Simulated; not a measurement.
Base system: ZrC in the rock salt structure (space group Fm-3m, No. 225; a = 4.709 Å; relaxed with 0.1 eV smearing). Axes: x, y, z lie along the cube axes.

Calculations: PBE/PAW, no SOC.

Perturbation: the cell is stretched by 2.50 % along z with no lateral relaxation; the atoms relax in the strained cell.

Q: Predict the stress tensor and what it implies for the stiffness.

A: Stress of the strained cell less that of the base (GPa, compression positive):
```
   -2.5     0.0     0.0
    0.0    -2.5     0.0
    0.0     0.0   -10.0
```

Then −Δσ_ii/ε with ε = 0.0250 gives secant stiffness values (nonlinear terms included at this strain): C33 ≈ 400 GPa, C13 ≈ 98 GPa and C23 ≈ 98 GPa.

As a check, the harmonic strain energy −½ V₀ Δσ:ε is 10 meV/atom; the computed energy rise is 11 meV/atom.

No phonon test of stability was made. The final runs are not spin-polarised.
